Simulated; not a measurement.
The program is run on Sr3Zn3TeP2O14 (P321, 23 atoms in the cell), and the run fails. The aim is a self-consistent single point with DFT, r2SCAN, plane waves, default PAW files made with PBE.

This input was run:

Input:
```yaml
# Sr3Zn3Te(PO7)2
crystal:
  lattice:
    - [8.33629200, 0.00000000, 0.00000000]
    - [-4.16814600, 7.21944000, 0.00000000]
    - [0.00000000, 0.00000000, 5.21356900]
  atoms:
    - { symbol: Sr, position_ang: [3.59677655, 0.00000000, 0.00000000] }
    - { symbol: Sr, position_ang: [-1.79838827, 3.11489958, 0.00000000] }
    - { symbol: Sr, position_ang: [2.36975773, 4.10454042, 0.00000000] }
    - { symbol: Zn, position_ang: [6.32899625, 0.00000000, 2.60678450] }
    - { symbol: Zn, position_ang: [-3.16449812, 5.48107104, 2.60678450] }
    - { symbol: Zn, position_ang: [1.00364788, 1.73836896, 2.60678450] }
    - { symbol: Te, position_ang: [0.00000000, 0.00000000, 0.00000000] }
    - { symbol: P, position_ang: [-0.00000417, 4.81296241, 2.82836118] }
    - { symbol: P, position_ang: [4.16815017, 2.40647759, 2.38520782] }
    - { symbol: O, position_ang: [7.03916496, 0.91253722, 4.11924087] }
    - { symbol: O, position_ang: [4.02642904, 5.63982653, 4.11924087] }
    - { symbol: O, position_ang: [1.43884400, 0.66707626, 4.11924087] }
    - { symbol: O, position_ang: [-2.72930200, 6.55236374, 1.09432813] }
    - { symbol: O, position_ang: [2.87101896, 6.30690278, 1.09432813] }
    - { symbol: O, position_ang: [-0.14171696, 1.57961347, 1.09432813] }
    - { symbol: O, position_ang: [-0.00000417, 4.81296241, 1.28253797] }
    - { symbol: O, position_ang: [4.16815017, 2.40647759, 3.93103103] }
    - { symbol: O, position_ang: [0.85238586, 5.94809662, 3.44616911] }
    - { symbol: O, position_ang: [-1.40925016, 4.98357943, 3.44616911] }
    - { symbol: O, position_ang: [0.55686431, 3.50720395, 3.44616911] }
    - { symbol: O, position_ang: [4.72501031, 3.71223605, 1.76739989] }
    - { symbol: O, position_ang: [5.02053186, 1.27134338, 1.76739989] }
    - { symbol: O, position_ang: [2.75889584, 2.23586057, 1.76739989] }
basis:
  ecutwfc: 40
kpoints:
  mp_grid: { grid: [3, 3, 4] }
hamiltonian:
  xc: r2scan
  pseudopotentials: { kind: paw }
scf:
  occupations: { method: methfessel_paxton, width: 0.1 }
output:
  forces: true
  eigenvalues: true
  stress: true
```

Output (repeated stretches shortened):

```
SCF iter   1: F=—  HF=-34854.413037 eV  |F-HF|=—  |Δ(HF+E_count)|=         —  Δρ=1.26e0  dr2=4.97e3  dr2_τ=1.03e2  ethr=1.77e-3  ⟨swp⟩=1.0  Hψ=1797  notcnv=0
all-band conjugate gradients solve this SCF's bands
preconditioner: auto → LDOS
SCF iter   2: F=—  HF=-32214.668180 eV  |F-HF|=—  |Δ(HF+E_count)|=    2.64e3  S|Δr|=    0.00e0  Δρ=1.70e-1  dr2=4.04e2  dr2_τ=3.29e1  ethr=1.77e-3  ⟨swp⟩=10.2  Hψ=8390  notcnv=0  defer=132
   [... lines left out ...]
SCF iter   8: F=—  HF=-32063.491791 eV  |F-HF|=—  |Δ(HF+E_count)|=   2.48e-4  S|Δr|=    0.00e0  Δρ=4.58e-5  dr2=2.15e-5  dr2_τ=1.85e-7  ethr=3.77e-7  ⟨swp⟩=2.3  Hψ=1580  notcnv=0  defer=165
SCF iter   9: F=—  HF=-32063.491775 eV  |F-HF|=—  |Δ(HF+E_count)|=   1.62e-5  S|Δr|=    0.00e0  Δρ=7.91e-6  dr2=3.95e-7  dr2_τ=6.66e-9  ethr=1.22e-8  ⟨swp⟩=2.8  Hψ=1783  notcnv=0  defer=165
SCF iter  10: F=-32063.491775 eV  HF=-32063.491775 eV  |F-HF|=1.29e-8  |Δ(HF+E_count)|=   1.11e-7  S|Δr|=    0.00e0  Δρ=1.62e-6  dr2=1.83e-8  dr2_τ=1.41e-10  ethr=5.68e-11  ⟨swp⟩=16.2  Hψ=6201  notcnv=0
Error: refused after 10 iterations: one_centre_occupation = 3.07e0 (threshold 2.00e0); read on the Zn atom at site 4 (counted from 0), in its partial waves of l = 0. The loop had accepted its state. The figure is how many electrons the atom's PAW partial-wave expansion lays in one spin orbital inside its sphere. Of a state that the partial waves describe, at an atom whose sphere does not reach far into another's, it is at most what a level can hold: about one, and more with the corrected tetrahedra; the threshold leaves room over one. Most likely the run has filled a ghost state, a level that the dataset's projectors bind and the atom lacks (a dataset that is sound under one [...]
```

Q: What is wrong, and how is it fixed?

A: The fault is this: a cutoff meant in Ry typed as a bare number, read as eV. A bare number is read in the key's own unit, and eV, Ry (13.6 eV) and Ha (27.2 eV) lie far apart, so the setting ends up far from the one that was meant. To fix it, convert the value to the unit that the key expects. The run ended without a result after 10 iterations.

The sound input it was made from differs as follows (other fixes are possible):
```diff
-basis:
-  ecutwfc: 40
```

With that input, the run converged in 8 iterations: free energy E − TS (on the zero of these files) -37135.0410 eV; top of the valence band (on the code's own zero) 6.15 eV; gap on the k-point mesh 3.68 eV; pressure -1.47 GPa; largest force (vector length) 0.667 eV/Å (DFT, r2SCAN, plane waves, default PAW files made with PBE).

On the sound input: the starting cell comes from a database of published, mostly measured structures (it also holds non-ambient and calculated ones), without a prior relaxation at this level. Its lattice was rescaled by a random factor within 2.5 % of one. Spin-orbit coupling is off. The program's pressure includes its estimate of the finite-basis (Pulay) stress.
